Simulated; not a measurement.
Antifluorite Na2Te: properties by level of theory

Reference values: formation enthalpy -1.156 ± 0.09 eV/atom (measured, 298 K, copied from a table, unchecked, no zero-point or thermal correction; as tabulated in Wang et al. (2021), doi:10.1038/s41598-021-94550-5).

```json
[
 {"level (code)": "PBE", "equilibrium lattice constant a (Å)": "7.332", "cohesive energy (eV/atom)": "2.47", "formation enthalpy (eV/atom)": "-0.939"},
 {"level (code)": "rVV10", "equilibrium lattice constant a (Å)": "7.290", "cohesive energy (eV/atom)": "2.63", "formation enthalpy (eV/atom)": "-0.948"},
 {"level (code)": "r²SCAN-D4", "equilibrium lattice constant a (Å)": "7.256", "cohesive energy (eV/atom)": "2.64", "formation enthalpy (eV/atom)": "-1.112"},
 {"level (code)": "PBE0", "equilibrium lattice constant a (Å)": "7.287", "cohesive energy (eV/atom)": "2.49", "formation enthalpy (eV/atom)": "-1.081"},
 {"level (code)": "r²SCANh", "equilibrium lattice constant a (Å)": "7.270", "cohesive energy (eV/atom)": "2.59", "formation enthalpy (eV/atom)": "-1.161"}
]
```

The program's density-functional and Hartree–Fock values are scalar-relativistic unless marked +SOC, with PAW data made under PBE.

Free atoms are spin-polarised, in the lowest state found; at levels without +SOC their spin–orbit coupling is left out.

The computed numbers hold no vibrational or temperature effects.

The program is a first-principles code.
